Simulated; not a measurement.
A structure of (BaHfO3)4/(BaSnO3)4 cubic perovskite (001) superlattice on KTaO3 -1.0% (untilted and non-polar, as the cell's symmetry holds it, where a distortion can lie lower) off equilibrium:

```xyz
40
Lattice="3.9844 0.0000 0.0000 0.0000 3.9844 0.0000 0.0000 0.0000 34.7310" Properties=species:S:1:pos:R:3 pbc="T T T"
Ba     0.0000     0.0000     0.0000
O      1.9922     1.9922     0.0000
Hf     1.9922     1.9922     2.1792
O      1.9922     0.0000     2.1792
O      0.0000     1.9922     2.1792
Ba     0.0000     0.0000     4.3584
O      1.9922     1.9922     4.3584
Hf     1.9922     1.9922     6.5375
O      1.9922     0.0000     6.5375
O      0.0000     1.9922     6.5375
Ba     0.0000     0.0000     8.7167
O      1.9922     1.9922     8.7167
Hf     1.9922     1.9922    10.8959
O      1.9922     0.0000    10.8959
O      0.0000     1.9922    10.8959
Ba     0.0000     0.0000    13.0751
O      1.9922     1.9922    13.0751
Hf     1.9922     1.9922    15.2543
O      1.9922     0.0000    15.2543
O      0.0000     1.9922    15.2543
Ba     0.0000     0.0000    17.4334
O      1.9922     1.9922    17.4334
Sn     1.9922     1.9922    19.5956
O      1.9922     0.0000    19.5956
O      0.0000     1.9922    19.5956
Ba     0.0000     0.0000    21.7578
O      1.9922     1.9922    21.7578
Sn     1.9922     1.9922    23.9200
O      1.9922     0.0000    23.9200
O      0.0000     1.9922    23.9200
Ba     0.0000     0.0000    26.0822
O      1.9922     1.9922    26.0822
Sn     1.9922     1.9922    28.2444
O      1.9922     0.0000    28.2444
O      0.0000     1.9922    28.2444
Ba     0.0000     0.0000    30.4066
O      1.9922     1.9922    30.4066
Sn     1.9922     1.9922    32.5688
O      1.9922     0.0000    32.5688
O      0.0000     1.9922    32.5688
```

Computed with PBE (plane waves to 420 eV, PAW). Scalar-relativistic, without spin–orbit coupling. Its k-point mesh 8×8×1, Fermi–Dirac width 0.01 eV.

Q: What forces act on the atoms (eV/Å, in the order given), and what is the pressure?

A: 
| atom | Fx | Fy | Fz |
|---|---|---|---|
| Ba1 | 0.000 | 0.000 | -0.135 |
| O2 | 0.000 | 0.000 | 0.124 |
| Hf3 | 0.000 | 0.000 | -0.028 |
| O4 | 0.000 | 0.000 | 0.036 |
| O5 | 0.000 | 0.000 | 0.036 |
| Ba6 | 0.000 | 0.000 | -0.020 |
| O7 | 0.000 | 0.000 | -0.036 |
| Hf8 | 0.000 | 0.000 | 0.002 |
| O9 | 0.000 | 0.000 | 0.002 |
| O10 | 0.000 | 0.000 | 0.002 |
| Ba11 | 0.000 | 0.000 | 0.000 |
| O12 | 0.000 | 0.000 | 0.000 |
| Hf13 | 0.000 | 0.000 | -0.002 |
| O14 | 0.000 | 0.000 | -0.002 |
| O15 | 0.000 | 0.000 | -0.002 |
| Ba16 | 0.000 | 0.000 | 0.020 |
| O17 | 0.000 | 0.000 | 0.036 |
| Hf18 | 0.000 | 0.000 | 0.028 |
| O19 | 0.000 | 0.000 | -0.036 |
| O20 | 0.000 | 0.000 | -0.036 |
| Ba21 | 0.000 | 0.000 | 0.135 |
| O22 | 0.000 | 0.000 | -0.124 |
| Sn23 | 0.000 | 0.000 | -0.008 |
| O24 | 0.000 | 0.000 | -0.042 |
| O25 | 0.000 | 0.000 | -0.042 |
| Ba26 | 0.000 | 0.000 | 0.010 |
| O27 | 0.000 | 0.000 | 0.004 |
| Sn28 | 0.000 | 0.000 | 0.001 |
| O29 | 0.000 | 0.000 | -0.002 |
| O30 | 0.000 | 0.000 | -0.002 |
| Ba31 | 0.000 | 0.000 | 0.000 |
| O32 | 0.000 | 0.000 | 0.000 |
| Sn33 | 0.000 | 0.000 | -0.001 |
| O34 | 0.000 | 0.000 | 0.002 |
| O35 | 0.000 | 0.000 | 0.002 |
| Ba36 | 0.000 | 0.000 | -0.010 |
| O37 | 0.000 | 0.000 | -0.004 |
| Sn38 | 0.000 | 0.000 | 0.008 |
| O39 | 0.000 | 0.000 | 0.042 |
| O40 | 0.000 | 0.000 | 0.042 |

Pressure: 13.27 GPa.
